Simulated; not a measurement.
Worked example: relaxation of the atoms of molecular N₂ crystal (P4₂/mnm, lowered to Amm2 by moving one atom; 4 atoms in the cell).

Level of theory: LDA (PW92), default PAW files made with PBE (plane waves).

The change in words: one atom moved by 0.15 angstrom; relax: default → atoms; relax.f_tol: default → 0.01 eV/Å. Reference geometry:
```
CELL_PARAMETERS angstrom
      4.10448     0.00000     0.00000
      0.00000     4.10448     0.00000
      0.00000     0.00000     5.37264
ATOMIC_POSITIONS crystal
  N  0.90428 0.90428 0.00000
  N  0.09572 0.09572 0.00000
  N  0.59572 0.40428 0.50000
  N  0.40428 0.59572 0.50000
```

Reference input (self-consistent single point, DFT, LDA (PW92), plane waves, default PAW files made with PBE): basis.ecutwfc = 420 eV; kpoints.mp_grid.grid = 6 6 5; hamiltonian.xc = lda; hamiltonian.pseudopotentials = {kind: paw} (the program's default PAW files); scf.occupations.method = fixed. This run's input differs from it in these lines:

```diff
@@ -6,3 +6,3 @@
   atoms:
-    - { symbol: N, position: [0.904280, 0.904280, 0.000000] }
+    - { symbol: N, position: [0.930122, 0.930122, 0.000000] }
     - { symbol: N, position: [0.095720, 0.095720, 0.000000] }
@@ -19,2 +19,4 @@
   occupations: { method: fixed }
+relax:
+  f_tol: 0.01
 output:
```

Log, with long lists cut:

```
   [... SCF lines of the steps left out ...]
relax step   1: F+E_penalty+E_count = -1492.68499255 eV  Δ(F+E_penalty+E_count) = +0.000e0 eV  max|allowed force component| = 2.267e1 eV/Å  Δτ_max = 0.0000 Å  (6 SCF iters, dr2 threshold 2.50e-6 eV, accepted)
relax step   2: F+E_penalty+E_count = -1494.33215353 eV  Δ(F+E_penalty+E_count) = -1.647e0 eV  max|allowed force component| = 4.442e0 eV/Å  Δτ_max = 0.1052 Å  (7 SCF iters, dr2 threshold 1.00e-4 eV, accepted)
relax step   3: F+E_penalty+E_count = -1494.50435517 eV  Δ(F+E_penalty+E_count) = -1.722e-1 eV  max|allowed force component| = 5.869e-2 eV/Å  Δτ_max = 0.0294 Å  (6 SCF iters, dr2 threshold 1.00e-4 eV, accepted)
relax step   4: F+E_penalty+E_count = -1494.50435517 eV  Δ(F+E_penalty+E_count) = -4.173e-9 eV  max|allowed force component| = 5.912e-2 eV/Å  Δτ_max = 0.0000 Å  (2 SCF iters, accepted)
relax step   5: F+E_penalty+E_count = -1494.50439066 eV  Δ(F+E_penalty+E_count) = -3.548e-5 eV  max|allowed force component| = 3.459e-3 eV/Å  Δτ_max = 0.0049 Å  (5 SCF iters, dr2 threshold 2.18e-7 eV, accepted)
relax step   6: F+E_penalty+E_count = -1494.50439065 eV  Δ(F+E_penalty+E_count) = +3.041e-9 eV  max|allowed force component| = 3.378e-3 eV/Å  Δτ_max = 0.0000 Å  (2 SCF iters, accepted)
the relaxation is at rest under the 4 symmetry operations that the run kept from its start: a minimum is not shown …
Stability not checked: this state was not tested for a lower state beside it, because too few of the mixer's solves of this state at the end of the SCF gave a …
Free energy (F): -1494.504391 eV
Internal energy: -1494.504391 eV  (E = F + TS)
E sigma→0 (E₀):  -1494.504391 eV
Fermi energy:    -5.792744 eV
--- Forces (eV/Å), atoms counted from 1 ---
  atom   1  N      0.00289863     0.00289863     0.00000000
  atom   2  N     -0.00332875    -0.00332875     0.00000000
   [... lines left out ...]
  F+E_penalty+E_count = -1494.50439065 eV   max|allowed force component| = 3.378e-3 eV/Å
  atoms:
    - { symbol: N, position: [0.9149472653357604, 0.9149472653357604, 0.0] }
    - { symbol: N, position: [0.10336243724378141, 0.10336243724378141, 0.0] }
    - { symbol: N, position: [0.5979720237161467, 0.4095602737043113, 0.5] }
    - { symbol: N, position: [0.4095602737043113, 0.5979720237161467, 0.5] }
```

The run converged. 

Summary of the result:
Free energy E − TS (on the zero of these files): -1494.5044 eV
Top of the valence band (on the code's own zero): -5.79 eV
Gap on the k-point mesh: 6.92 eV
Pressure: -0.60 GPa
Largest force (vector length): 0.005 eV/Å
Relaxation steps: 6

The starting cell comes from a database of computed structures (which also holds hypothetical and non-ambient phases and stackings), without a prior relaxation at this level. Its lattice was rescaled by up to half a per cent. For this run, on top of that: one atom moved by 0.15 angstrom. The relaxation keeps the symmetry of its start, so its end need not be a minimum. The program's pressure includes its estimate of the finite-basis (Pulay) stress. Without the estimate this run gives -1.11 GPa.

Keys are those of the program.
